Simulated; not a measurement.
A 32-atom cell of Zn(S,Se) started in the zinc blende structure, site fractions S 0.375, Se 0.625, short-range order -0.02 among the nearest mixed sites of the first mixed sublattice (0 is random, a negative value favours unlike neighbours), and -0.24 among the second-nearest. The sites were filled at random and the cell relaxed from P1; its space group at the end is Fmm2, so this small repeated cell is more regular than a true random alloy. The mixed sublattice has 16 sites.

The mixing enthalpy is taken against the end members in the zinc blende type, relaxed in the same cell and mesh.

Values marked by level come from PBE (plane waves to 420 eV, PAW); PBE with spin-orbit coupling (plane waves to 420 eV, PAW). Geometries and values that name no level are of the first. Values not marked SOC have no spin–orbit coupling; PBE gaps are too small against experiment. Its k-point mesh 3×3×3, Fermi–Dirac width 0.01 eV.

```
cell      energy at zero smearing (eV)  PBE gap (eV)
--------  ----------------------------  ------------
ZnS                         -67563.749         2.009
ZnSe                       -140632.587         1.151
Zn8S3Se5                   -113231.545         1.380
```

Problem. Work out the mixing enthalpy per mixed site and the interaction parameter Ω of a regular solution, and the gap bowing b.

Solution. With x = 10/16 of the second end member, ΔH = [-113231.545 − 6/16 × (-67563.749) − 10/16 × (-140632.587)] / 16 = 14.2 meV against the separate end members. Ω = ΔH / x(1 − x) = 61 meV. b = [6/16 × 2.009 + 10/16 × 1.151 − 1.380] / x(1 − x) = 0.40 eV, from this one cell.
